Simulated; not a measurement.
Input and output of a self-consistent single point for GaAs (R3m, 2 atoms in the cell) (unnamed code).

Method of the run: PBEsol, default PAW files made with PBE (plane waves; the unnamed code).

```
GaAs
1.0
    0.00000     2.83913     2.83913
    2.83913     0.00000     2.83913
    2.83913     2.83913     0.00000
Ga As
1 1
Direct
  0.00508   0.00508   0.00508
  0.25000   0.25000   0.25000
```

Reference input (self-consistent single point, DFT, PBEsol, plane waves, default PAW files made with PBE): basis.ecutwfc = 30.9 Ry; kpoints.mp_grid.grid = 8 8 8; hamiltonian.xc = pbesol; hamiltonian.pseudopotentials = {kind: paw} (the program's default PAW files); scf.occupations.method = fermi_dirac; scf.occupations.width = 0.0015 Ry. This run's input differs from it in these lines:

Unnamed-code input:
```diff
@@ -11,3 +11,3 @@
 kpoints:
-  mp_grid: { grid: [8, 8, 8] }
+  mp_grid: { grid: [4, 4, 4] }
 hamiltonian:
```

Output (repeated stretches shortened):

```
SCF iter   1: F=—  HF=-8556.662676 eV  |F-HF|=—  |Δ(HF+E_count)|=         —  Δρ=1.00e-3  dr2=6.84e-4  ethr=1.77e-3  ⟨swp⟩=6.0  Hψ=1090  notcnv=0
all-band conjugate gradients solve this SCF's bands
preconditioner: auto → none
SCF iter   2: F=—  HF=-8556.661375 eV  |F-HF|=—  |Δ(HF+E_count)|=   1.30e-3  Δρ=4.30e-4  dr2=5.86e-5  ethr=2.44e-6  ⟨swp⟩=2.0  Hψ=572  notcnv=0
SCF iter   3: F=—  HF=-8556.661405 eV  |F-HF|=—  |Δ(HF+E_count)|=   3.01e-5  Δρ=2.02e-4  dr2=7.69e-6  ethr=2.09e-7  ⟨swp⟩=2.0  Hψ=416  notcnv=0
SCF iter   4: F=—  HF=-8556.661409 eV  |F-HF|=—  |Δ(HF+E_count)|=   3.63e-6  Δρ=8.66e-5  dr2=2.59e-6  ethr=2.75e-8  ⟨swp⟩=2.0  Hψ=351  notcnv=0
SCF iter   5: F=—  HF=-8556.661409 eV  |F-HF|=—  |Δ(HF+E_count)|=   1.41e-7  Δρ=4.48e-5  dr2=6.38e-7  ethr=9.24e-9  ⟨swp⟩=2.1  Hψ=344  notcnv=0
SCF iter   6: F=-8556.661409 eV  HF=-8556.661409 eV  |F-HF|=5.43e-8  |Δ(HF+E_count)|=   1.26e-8  Δρ=1.39e-5  dr2=5.68e-8  ethr=3.57e-10  ⟨swp⟩=3.1  Hψ=990  notcnv=0
SCF 1 converged in 6 iterations: F = -8556.661409 eV  dr2 = 5.68e-8
Free energy (F): -8556.661409 eV
Internal energy: -8556.661376 eV  (E = F + TS)
E sigma→0 (E₀):  -8556.661393 eV
Entropy (-TS):   -0.000033 eV (-0.016 meV/atom)
Fermi energy:    8.141556 eV
--- Forces (eV/Å), atoms counted from 1 ---
  atom   1  Ga    -0.28506530    -0.28506530    -0.28506530
  atom   2  As     0.28507497     0.28507497     0.28507497
--- Stress (GPa, compression-positive) ---
       -0.379763       0.710796       0.710796
        0.710796      -0.379763       0.710796
        0.710796       0.710796      -0.379763
  P = ⅓ Tr σ = -0.3798 GPa (-3.798 kbar)
  The stress holds the Pulay correction. Without it, at fixed plane waves, as pw.x and ABINIT print it: P = -0.4108 GPa
```

The run converged in 6 iterations. Against the reference run the free energy goes up by 90.3 meV/atom, the pressure goes from -0.63 to -0.38 GPa, the largest force moves little (0.484 to 0.494 eV/Å) and the gap on the mesh goes from 0.259 to 0.243 eV.

The starting cell has typed, rounded lattice constants, without a prior relaxation at this level. Its lattice was rescaled by up to half a per cent. One atom was moved a little off its site on purpose. The unnamed code's pressure includes its estimate of the finite-basis (Pulay) stress.
